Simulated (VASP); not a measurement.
# TiN: transverse stress against strain

TiN (rock salt, Fm-3m, 9.303 Å³/atom and stress up to 0.17 GPa in the relaxed cell, cube axes along x, y and z) under an equal strain ε along x and y, with z held. PBEsol in VASP (plane waves, PAW), 600 eV, 18×18×18 Γ-centred mesh, Methfessel-Paxton smearing 0.10 eV; ions are relaxed, or left where forces stay under 0.02 eV/Å, within the symmetry of each cell. Stress is positive for a compressed cell.

Here s stands for strain and y for stress zz.

| strain (%) | stress zz (GPa) |
|---|---|
| -3.00 | ? |
| -1.50 | 3.81 |
| -1.00 | 2.42 |
| -0.50 | 1.09 |
| 0.00 | -0.17 |
| 0.50 | -1.39 |
| 1.00 | -2.59 |
| 1.50 | -3.77 |

### Question
Fit y against s with a straight line, and predict the withheld value at s = -3.00.

### Answer
Means: s 0, y -0.086. About the means, the sum of products is -17.620 and the sum of squares of s is 7.0000; the slope is their ratio. Least squares gives y = -0.086 - 2.5171·s. Residuals (row less fit): 0.120, -0.011, -0.083, -0.084, -0.045, 0.013, 0.092; standard error 0.088 (degrees of freedom: 5). The slope gives the elastic constant 2C12 = about 250 GPa. At the withheld row, y = -0.086 - 2.5171 × (-3.0) = 7.465 GPa. The calculation gives 8.10 GPa, 0.635 GPa above the prediction (5.3 % of the range of y in the table). The row lies outside the fitted rows, so this is an extrapolation. From the scatter of the fitted rows alone, a prediction at this place has a standard error of 0.138 GPa, so the miss is 4.6 times that.

A polynomial of degree 2 through the 12 other runs of the series gives 8.10 there, so most of the miss is curvature that the fit leaves out. In a metal these values are sensitive to mesh and smearing; energies are taken to zero smearing, stresses follow the free energy. The runs aren't spin-polarised. For TiN: the electron count is odd and the run is not spin-polarised, which forces a metal. Rows are the converged runs of the series near zero and its far end, less any whose ions stayed unrelaxed beside relaxed ones; series whose fitted rows scatter by over a few per cent of the range, as at a crossing or softening among them, aren't shown in this form. Most that stay on the fit to the last digits aren't either.
